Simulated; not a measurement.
System: cubic perovskite TlCdF3. Method: rVV10 (PAW).

Run with plane-wave cutoff 520 eV, 8×8×8 k mesh, Fermi–Dirac smearing 0.01 eV, scalar-relativistic PAW data made under PBE.

A third-order Birch–Murnaghan fit to the energies gives V0 = 17.638 Å³/atom, B0 = 65.9 GPa, B′ = 4.9.

```
V (Å³/atom)  P (GPa)
-----------  -------
16.580           [?]
16.933           [?]
17.286          1.40
17.639          0.00
17.991           [?]
18.344           [?]
18.697         -3.33
```

Estimate the withheld pressures from this fit; the answers are the runs' own values.


- 16.580, P (GPa): 4.74
- 16.933, P (GPa): 2.97
- 17.991, P (GPa): -1.24
- 18.344, P (GPa): -2.35

The formula P = (3/2) B0 (x^(7/3) − x^(5/3)) [1 + (3/4)(B′ − 4)(x^(2/3) − 1)] with x = V0/V meets the computed pressures within 0.01 GPa when these rounded values are put in.

Spin–orbit coupling is not included; it can shift volumes and moduli of such heavy elements.

The result took about 80 core-seconds (a rough figure).
